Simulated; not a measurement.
Consider a (001) superlattice of 7 unit cells of SrTiO3 and 3 of PbTiO3 (both in the cubic perovskite type), in-plane lattice that of SrTiO3; the cell holds Sr7O30Ti10Pb3 (PbTiO3 held in this type, which need not be the stable form; untilted and non-polar, as the cell's symmetry holds it, where a distortion can lie lower).

The numbers are results of PBE (plane waves to 420 eV, PAW), not measurements. Scalar-relativistic, without spin–orbit coupling; the runs are not spin-polarised; with elements this heavy it can move edges by tenths of an eV. Its k-point mesh 6×6×1, Fermi–Dirac width 0.01 eV.

Problem. Predict its period and gap.

Solution. period: 39.53 Å
in-plane lattice vector: 3.936 Å
strain of bulk PbTiO3 held on this lattice, in plane and along the normal: -0.76 %, then +0.65 %
PBE gap of the superlattice over the mesh and listed points off it: 1.75 eV
